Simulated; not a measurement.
**Step by step: energy of the reaction between neutral defects in GaAs (zinc blende, F-43m)**

Subject: the energy of the reaction between neutral defects in GaAs (zinc blende, F-43m). Reaction: 2 cell B + As (R-3m) → cell A + 32 GaAs (zinc blende). A negative value means that the right-hand side lies lower.

A: a supercell of 64 sites of GaAs (zinc blende, F-43m) with two equivalent C atoms that share one As site as a split pair, 1.30 Å apart; an odd number of electrons; spin state with PBE: net moment 0.3 μB a cell.

B: a supercell of 64 sites of GaAs (zinc blende, F-43m) with C on an As site (4 Ga at 2.05 Å); an odd number of electrons; spin state with PBE: no moments.

The program with PAW potentials; structures come from PBE+D3(BJ) relaxations, nuclei static, no net charge. The program runs with its default PAW set. Larger cells are relaxed from a start prepared with the learned potential CHGNet till forces fall under 0.03 eV/Å, which some starts already meet. Space groups of crystals are read within 0.01 Å. No search over spin orders was made beyond those shown. The 64-site cells have a 2×2×2 k-mesh, and nothing corrects for band filling or for the defects' interaction with their periodic images, so the reaction energy holds for these cells and not for the dilute limit.

Total energies of the cells in eV, at zero smearing width. They compare only within one column; the weights balance every element.

```csv
cell,atoms,weight,PBE+D3(BJ)
A: GaAs:(C2)_As,65,+1,-272136.73528
B: GaAs:C_As,64,−2,-271887.47267
GaAs (zinc blende),64,+1,-276495.48158
As (R-3m),2,−1/2,-9713.10870
```

PBE+D3(BJ): (-272136.73528) − 2 × (-271887.47267) + (-276495.48158) − 1/2 × (-9713.10870) = -0.717 eV.

What follows from the PBE+D3(BJ) value: Per mole of the reaction as written, -0.717 eV × 96.485 = -69.2 kJ.
